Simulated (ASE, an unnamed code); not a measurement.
One thermal frame of CoSi2, cell Co32Si64, brought to this temperature after a much hotter stage [in the CHGNet run: it was liquid; mean temperature 1732 K (target 1730 K); density 4.44 g/cm³, volume +12 % from the start crystal's], 1730 K, computed in the unnamed code (plane waves, PAW) at several levels on the same positions and k-sampling (one point, (1/4, 1/4, 1/4)); no spin polarisation or spin-orbit coupling.

The frame comes from MD with CHGNet (ASE). The base level is PBE (cutoff 420 eV), whose static pressure on this k-sampling is 1.3 GPa. On the run's last frame a denser k-mesh moved the forces by 0.034 eV/Å rms, the static pressure by -0.01 GPa and the free energy by -1 meV/atom, which is about how far such values are converged. That check is the base level's. Differences between levels on one k-sampling err less than the absolute values. Cutoffs of the other levels: 500 eV for r2SCAN, the files' default (420 eV for most) otherwise. Volume per atom 14.36 Å³.

```tsv
level	static pressure less the base's (GPa)	rms force change from the base (eV/Å)	cost
PBE	0	0	(base)
r2SCAN	[?]	[?]	very roughly 10 core-minutes
```

Q: Complete the blanks.

A: 
- r2SCAN, static pressure less the base's (GPa): -3.4
- r2SCAN, rms force change from the base (eV/Å): 0.11

The unnamed code is a first-principles code.
